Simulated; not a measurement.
How far PBE and r2SCAN part for GaAs, As → Ir

Consider GaAs in the zinc blende structure (space group F-43m, No. 216; a = 5.746 Å).

(Cell as relaxed with PBE.)

Levels (PAW, earlier PAW set): PBE (420 eV, no SOC); r2SCAN (500 eV, no spin-orbit coupling).

Each level relaxes its own structure.

```tsv
base	PBE	r2SCAN
volume per atom	23.71 Å³	22.73 Å³
lattice parameter a	10.858 bohr	10.706 bohr
band gap	0.16 eV	0.97 eV
```

Perturbation: Ir takes the place of As on all its sites, then cell and atoms are relaxed.

```json
[
 {"quantity": "lattice parameter a", "PBE": "10.568 bohr", "r2SCAN": "[?]"},
 {"quantity": "band gap", "PBE": "zero", "r2SCAN": "[?]"}
]
```

Q: What does r2SCAN give?

A: 
- lattice parameter a, r2SCAN: 10.451 bohr
- band gap, r2SCAN: zero

PBE's lattice parameter a lies 0.117 bohr above r2SCAN's (1.1 %); the two agree on the band gap. Neither level is exact; r2SCAN is the comparison here, not a measurement.

Spin-orbit coupling, missing from the scalar runs, can matter with Ir. Stability against distortions was not tested. As relaxed here, GaIr is a hypothetical phase, not in the database extracts checked. The final runs are not spin-polarised. Gaps under 0.05 eV, about the width of the smearing, are given as zero. The zero or small gap of GaAs can change with the level of theory.
